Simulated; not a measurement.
Input for Re-slab alone, frozen as in the stack:

Input:
```yaml
crystal:
  lattice:
    - [8.485049225, 0.0, 0.0]
    - [-4.242524613, 7.348268181, 0.0]
    - [0.0, 0.0, 27.775]
  atoms:
    - { symbol: Re, position: [0.117906668, 0.898592266, 0.426807715] }
    - { symbol: Re, position: [0.101407734, 0.219314402, 0.426807715] }
    - { symbol: Re, position: [0.109129772, 0.568915867, 0.423318269] }
    - { symbol: Re, position: [0.459786094, 0.890870228, 0.423318269] }
    - { symbol: Re, position: [0.446087835, 0.224233243, 0.426742014] }
    - { symbol: Re, position: [0.431084133, 0.540213906, 0.423318269] }
    - { symbol: Re, position: [0.780685598, 0.882093332, 0.426807715] }
    - { symbol: Re, position: [0.775766757, 0.221854592, 0.426742014] }
    - { symbol: Re, position: [0.778145408, 0.553912165, 0.426742014] }
    - { symbol: Re, position: [0.0, 0.0, 0.501093041] }
    - { symbol: Re, position: [0.000846966, 0.337496461, 0.49997504] }
    - { symbol: Re, position: [0.003262195, 0.669189655, 0.500338913] }
    - { symbol: Re, position: [0.336649495, -0.000846966, 0.49997504] }
    - { symbol: Re, position: [0.330810345, 0.33407254, 0.500338913] }
    - { symbol: Re, position: [0.333333333, 0.666666667, 0.498703709] }
    - { symbol: Re, position: [0.66592746, -0.003262195, 0.500338913] }
    - { symbol: Re, position: [0.666666667, 0.333333333, 0.500623864] }
    - { symbol: Re, position: [0.662503539, 0.663350505, 0.49997504] }
    - { symbol: Re, position: [0.1111111, 0.8888889, 0.582941017] }
    - { symbol: Re, position: [0.1111111, 0.2222222, 0.582941017] }
    - { symbol: Re, position: [0.111111133, 0.555555567, 0.582917772] }
    - { symbol: Re, position: [0.444444433, 0.888888867, 0.582917772] }
    - { symbol: Re, position: [0.4444444, 0.2222222, 0.582895142] }
    - { symbol: Re, position: [0.444444433, 0.555555567, 0.582917772] }
    - { symbol: Re, position: [0.7777778, 0.8888889, 0.582941017] }
    - { symbol: Re, position: [0.7777778, 0.2222222, 0.582895142] }
    - { symbol: Re, position: [0.7777778, 0.5555556, 0.582895142] }
    - { symbol: Re, position: [0.0, 0.0, 0.657204296] }
    - { symbol: Re, position: [0.0, 0.3333333, 0.657102896] }
    - { symbol: Re, position: [0.0, 0.6666667, 0.657089296] }
    - { symbol: Re, position: [0.3333333, 0.0, 0.657102896] }
    - { symbol: Re, position: [0.3333333, 0.3333333, 0.657089296] }
    - { symbol: Re, position: [0.333333333, 0.666666667, 0.657049243] }
    - { symbol: Re, position: [0.6666667, 0.0, 0.657089296] }
    - { symbol: Re, position: [0.666666667, 0.333333333, 0.657049491] }
    - { symbol: Re, position: [0.6666667, 0.6666667, 0.657102896] }
  symmetry: { detect: true }
basis:
  ecutwfc: 420
  ecutrho_ratio: 4
  xc_grid: 2
kpoints:
  mp_grid: { grid: [5, 5, 1] }
hamiltonian:
  xc: pbe
  dispersion: d3bj
  pseudopotentials: { kind: paw }
scf:
  n_extra_bands: 64
  occupations: { method: fermi_dirac, width: 0.05 }
output:
  forces: true
  eigenvalues: true
efield:
  axis: 3
  dipole_correction: true
```

Level of theory: PBE+D3(BJ) (plane waves to 420 eV, PAW). Spin–orbit coupling is left out. Its k-point mesh 5×5×1, Fermi–Dirac width 0.05 eV. A dipole correction is on.

**Question.** What does the end of the output print (band table and long remarks left out, numbers rounded to eight decimals)?

**Answer.** 
```
SCF converged after 9 iterations
Free energy (F): -391245.794594 eV
Harris-Foulkes:  -391245.794593 eV  (|F-HF|=1.55e-7)
Internal energy: -391245.512321 eV  (E = F + TS)
E sigma→0 (E₀):  -391245.653457 eV
Entropy (-TS):   -0.282273 eV (-7.841 meV/atom)
Fermi energy:    4.003534 eV
Dipole field:    D = 0.000699 V/Å  (p = 0.006691 e·Å, saw-weighted, corrected)
Work function:   Φ+ = 4.8717 eV   Φ− = 4.8911 eV
Levels:          The Fermi level and band energies are counted from a zero that moves with the ramp; work functions are not
--- Per-component energies (eV) ---
  E_band       = -13252.530324
  E_kinetic    = 19373.025224
  E_local      = -974000.615585  (includes V_loc(G=0)·N_el)
  E_nonlocal   = 1782.153694
  E_hartree    = 477817.890863
  E_xc         = -14489.586722
  E_vxc        = -10876.592917  (∫ρ·V_xc dr)
  E_paw        = -311727.265731  (= ΣΔE_a)
  E_vpaw       = -5166.224981  (= ΣTr[D̂ρ^β])
  E_aug_tail   = -0.002676  (compensation charges beyond the density's cutoff)
  E_efield     = 0.000002  (sawtooth field / dipole correction)
  E_vefield    = -0.012433  (∫n·V_field dr)
  E_ewald      = 410015.247828
  E_disp       = -16.359218  (pairwise vdW)
  E_smearing   = -0.282273  (= −TS)
  E_closure    = 0.000000  (closes the sum)
  Σ components = -391245.794594   (vs F -391245.794594, Δ=0.00e0)
--- Forces (eV/Å), atoms counted from 1 ---
  atom   1  Re     0.11794230    -0.32760050    -0.32930309
  atom   2  Re     0.22473920     0.26594128    -0.32930309
  atom   3  Re     0.59366577    -0.63300099     0.69857568
  atom   4  Re    -0.84502782    -0.19762915     0.69857568
  atom   5  Re    -0.08521635    -0.26046776    -0.28680926
  atom   6  Re     0.25136205     0.83063013     0.69857568
  atom   7  Re    -0.34268150     0.06165922    -0.32930309
  atom   8  Re     0.26817987     0.05643436    -0.28680926
  atom   9  Re    -0.18296352     0.20403340    -0.28680926
  atom  10  Re    0.00000000     0.00000000     0.24188460
  atom  11  Re    -0.01231682    -0.08720436     0.04919096
  atom  12  Re    -0.18388457    -0.13054831    -0.01713771
  atom  13  Re    -0.06936278     0.05426886     0.04919096
  atom  14  Re     0.20500044    -0.09397455    -0.01713771
  atom  15  Re     0.00000000     0.00000000    -0.30829668
  atom  16  Re    -0.02111587     0.22452287    -0.01713771
  atom  17  Re    0.00000000     0.00000000     0.18084606
  atom  18  Re     0.08167961     0.03293550     0.04919096
  atom  19  Re     0.02533552     0.03197611    -0.09514657
  atom  20  Re    -0.04035988     0.00595315    -0.09514657
  atom  21  Re     0.02355470     0.06289795    -0.10054580
  atom  22  Re     0.04269387    -0.05184795    -0.10054580
  atom  23  Re    -0.03399394    -0.06041145    -0.11811787
  atom  24  Re    -0.06624858    -0.01105000    -0.10054580
  atom  25  Re     0.01502437    -0.03792926    -0.09514657
  atom  26  Re     0.06931482     0.00076611    -0.11811787
  atom  27  Re    -0.03532088     0.05964534    -0.11811787
  atom  28  Re     0.00000000     0.00000000     0.03995658
  atom  29  Re    -0.00125802     0.02944218     0.06018022
  atom  30  Re     0.00765577    -0.00489046     0.05359333
  atom  31  Re     0.02612668    -0.01363161     0.06018022
  atom  32  Re     0.00040738     0.00907532     0.05359333
  atom  33  Re    0.00000000     0.00000000     0.05042295
  atom  34  Re    -0.00806315    -0.00418486     0.05359333
  atom  35  Re     0.00000000     0.00000000     0.05168539
  atom  36  Re    -0.02486866    -0.01581057     0.06018022
  max |Σ_I F_I| component: 6.14e-5 eV/Å
```

Cost: roughly 4 core-minutes.
